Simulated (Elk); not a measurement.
Convergence study of the basis cutoff for LaS (Fm-3m, 2 atoms in the cell)

```xyz
2
Lattice="0.0000 2.9504 2.9504 2.9504 0.0000 2.9504 2.9504 2.9504 0.0000" Properties=species:S:1:pos:R:3 pbc="T T T"
La     0.0000     0.0000     0.0000
S      2.9504     2.9504     2.9504
```

Method of the run: PBEsol, all-electron FP-LAPW, Elk's shipped species files, APW+lo basis with extra local orbitals (Elk 10.2.4).

Base settings: xctype = 22; rgkmax = 8; stype = 3; swidth = 0.00367493 Ha; ngridk = 4 4 4; gmaxvr = 14 1/bohr; nxlo = 2; lorbcnd = true; lmaxi = 2.

The second cell is the first with its lattice scaled by 0.98.

The mesh stays at the base's, so the ladder's end is converged at best in this setting alone.

Only quantities that move along the ladder and can be compared are tabulated.

The starting cell comes from a database of computed structures (which also holds hypothetical and non-ambient phases and stackings), without a prior relaxation at this level. Its lattice was rescaled by up to half a per cent. Values depend on the basis (sphere radii, cutoffs, local orbitals), which need not be converged. Without a gap this mesh is coarse (it stands for a supercell whose shortest vector is 17 Å).

| rgkmax | free energy less the last step's (meV/atom) | energy of the compressed cell less the first (meV/atom) |
|---|---|---|
| 4.73 | 1456.98 | 37.22 |
| 5.06 | 991.34 | 3.15 |
| 5.37 | 663.00 | -7.43 |
| 5.66 | 441.30 | -37.59 |
| 5.93 | 269.84 | -10.05 |
| 6.2 | 160.46 | -2.41 |
| 6.69 | 65.73 | -5.91 |
| 7.16 | 28.72 | -12.62 |
| 7.59 | 12.71 | -11.32 |
| 8 | 5.79 | -11.71 |
| 8.39 | 2.56 | -11.48 |
| 8.76 | 1.08 | -11.31 |
| 9.3 | 0.23 | -11.28 |
| 9.8 | 0.04 | -11.29 |
| 10.58 | 0.00 | -11.26 |

Coarsest rgkmax that holds the free energy within 2 meV/atom of the last step, with all finer ones: 8.76; the step before is off by 2.6 meV/atom.

Coarsest rgkmax that holds the energy of the compressed cell less the first within 0.5 meV/atom of the last step, with all finer ones: 7.59; the step before is off by 1.4 meV/atom.

The energy difference between the two cells stays within 1 meV/atom of the last step's from 7.59 on, the total only from 9.3 on: much of the error is common to both cells and cancels.
